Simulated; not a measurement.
# Short convergence ladders for BaGaSnH (P3m1, 4 atoms in the cell)

```
CELL_PARAMETERS angstrom
      4.63239     0.00000     0.00000
     -2.31619     4.01176     0.00000
      0.00000     0.00000     5.42507
ATOMIC_POSITIONS crystal
  Ba 0.33333 0.66667 0.00907
  Ga 0.00000 0.00000 0.41329
  Sn 0.66667 0.33333 0.54075
  H  0.00000 0.00000 0.08981
```

Base method: LDA (PW92), default PAW files made with PBE (plane waves).

Base settings: basis.ecutwfc = 420 eV; kpoints.mp_grid.grid = 6 6 5; hamiltonian.xc = lda; hamiltonian.pseudopotentials = {kind: paw} (the program's default PAW files); scf.occupations.method = fermi_dirac; scf.occupations.width = 0.1 eV.

The count of work is k-points × plane waves × bands × iterations; it is no time. Core times come from one kind of shared machine, to one figure; runs under 30 s give none.

**The cutoff for other potential files**

Level: DFT, LDA (PW92), plane waves, harder PAW files (source: dft) made with PBE.

In this ladder: hamiltonian.pseudopotentials = {kind: paw, source: dft}.

The second cell is the first with its lattice scaled by 0.98.

The mesh stays at the base's, so the ladder's end is converged at best in this setting alone.

The first pressure column holds the program's estimate of the finite-basis (Pulay) stress, which hides part of the cutoff error; the other is without it.

Only quantities that move along the ladder and can be compared are tabulated.

```csv
basis.ecutwfc,free energy less the last step's (meV/atom),energy of the compressed cell less the first (meV/atom),pressure (GPa),pressure without the Pulay estimate (GPa),largest difference of a force vector from the last step's (eV/Å),count of work / last,core time / last (rough)
460 eV,10627.11,-42.21,-4.77,-384.37,0.061,0.12,–
560 eV,1703.40,-38.97,-4.43,-78.83,0.018,0.16,–
715 eV,89.77,-30.42,-4.26,-9.65,0.001,0.21,–
865 eV,3.98,-30.39,-4.25,-4.56,0.000,0.27,–
1020 eV,0.48,-30.38,-4.25,-4.26,0.000,0.35,0.4
1225 eV,0.24,-30.38,-4.25,-4.26,0.000,0.47,0.5
1530 eV,0.08,-30.38,-4.25,-4.25,0.000,0.65,0.7
2040 eV,0.00,-30.38,-4.25,-4.25,0.000,1.0,1
```

Coarsest basis.ecutwfc that holds the pressure within 0.1 GPa of the last step, with all finer ones: 715 eV, at 0.21 of the last step's count of work; the step before is off by 0.17 GPa.

Coarsest basis.ecutwfc that holds the pressure without the Pulay estimate within 0.5 GPa of the last step, with all finer ones: 865 eV, at 0.27 of the last step's count of work; the step before is off by 5.4 GPa.

Coarsest basis.ecutwfc that holds the forces within 0.02 eV/Å of the last step, with all finer ones: 560 eV, at 0.16 of the last step's count of work; the step before is off by 0.061 eV/Å.

The energy difference between the two cells stays within 1 meV/atom of the last step's from 715 eV on, the total only from 1020 eV on: much of the error is common to both cells and cancels.

At the lowest cutoff the pressure without the Pulay estimate lies 380 GPa under the last step's, the usual sign of Pulay stress in an incomplete plane-wave basis.

**The density cutoff**

The mesh stays at the base's, so the ladder's end is converged at best in this setting alone.

Only quantities that move along the ladder and can be compared are tabulated.

| basis.ecutrho_ratio | free energy less the last step's (meV/atom) | pressure (GPa) |
|---|---|---|
| 2 | -4.24 | -4.09 |
| 3 | -0.06 | -4.25 |
| 4 | 0.00 | -4.26 |
| 5 | 0.00 | -4.26 |
| 6 | 0.00 | -4.26 |
| 8 | 0.00 | -4.26 |
| 10 | 0.00 | -4.26 |
| 12 | 0.00 | -4.26 |
| 16 | 0.00 | -4.26 |

Coarsest basis.ecutrho_ratio that holds the free energy within 1 meV/atom of the last step, with all finer ones: 3; the step before is off by 4.2 meV/atom.

Coarsest basis.ecutrho_ratio that holds the pressure within 0.1 GPa of the last step, with all finer ones: 3; the step before is off by 0.16 GPa.

**The relaxed cell against the cutoff**

On BaGaSnH (P3m1, 4 atoms in the cell): atoms on their sites.

In this ladder: relax = cell and atoms.

The mesh stays at the base's, so the ladder's end is converged at best in this setting alone.

Only quantities that move along the ladder and can be compared are tabulated.

| basis.ecutwfc | relaxed volume (Å³/atom) | relaxation steps | core time / last (rough) |
|---|---|---|---|
| 210 eV | 22.726 | 77 | 1 |
| 250 eV | 22.387 | 35 | 0.8 |
| 295 eV | 22.396 | 19 | 0.6 |
| 355 eV | 22.320 | 10 | 0.4 |
| 420 eV | 22.335 | 8 | 0.5 |
| 505 eV | 22.327 | 8 | 0.5 |
| 630 eV | 22.327 | 8 | 0.7 |
| 840 eV | 22.326 | 8 | 1 |

Coarsest basis.ecutwfc that holds the relaxed volume within 0.022 Å³/atom of the last step, with all finer ones: 355 eV, at about 0.4 of the last step's time; the step before is off by 0.070 Å³/atom.

At the lowest cutoff the cell relaxes to a volume 1.8 % larger than at the highest. The program relaxes on a stress corrected for the finite basis.

On the base run: the starting cell comes from a database of computed structures (which also holds hypothetical and non-ambient phases and stackings), without a prior relaxation at this level. Its lattice was rescaled by up to half a per cent. One atom was moved a little off its site on purpose.

Keys are those of the program.
